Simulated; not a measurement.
In on the Pb site (In_Pb) in orthorhombic CsPbBr3 (start: the Pb site; 80-site cell, 1×2×1 shifted sampling). Level of theory: PBE without spin–orbit coupling, which would narrow this lead halide's gap strongly, PAW (plane waves to 420 eV). Total energies of the localised charge states, counted from that of charge +1, and their image corrections (point charge with alignment); the host's valence-band maximum lies at 2.748 eV on the cells' energy zero and its gap is 2.13 eV.

| charge | moment (μB) | E − E(first) (eV) | correction (eV) |
|---|---|---|---|
| +1 | not spin-polarised | 0.000 | 0.004 |
| 0 | 1.0 | 3.717 | 0.000 |
| −1 | not spin-polarised | 7.053 | 0.067 |

Task: Derive the transition levels above the valence-band maximum and say which of them are thermodynamic.

Result: A level is the Fermi energy at which two charges have equal formation energy: ε(q/q′) = [E(q′) + corr(q′) − E(q) − corr(q)] / (q − q′) − E_VBM.
ε(+1/0) = [(3.717 + 0.000) − (0.000 + 0.004)] / 1 − 2.748 = 0.97 eV
ε(0/−1) = [(7.053 + 0.067) − (3.717 + 0.000)] / 1 − 2.748 = 0.66 eV
Charge 0 lies above the lower envelope where its neighbours cross, so the level that counts is ε(+1/−1) = [(7.053 + 0.067) − (0.000 + 0.004)] / 2 − 2.748 = 0.81 eV.
Thermodynamic levels at least 0.1 eV inside the gap: (+1/−1) at 0.81 eV. They hold to tenths of an eV in this cell. Charges with a result: +1, 0, −1. Others weren't obtained, and one of them could lie lower, also by skipping a charge. Flagged in the runs: a host whose relaxation on this sampling wasn't shown to rest, a strain field that reaches the edge of the cell.
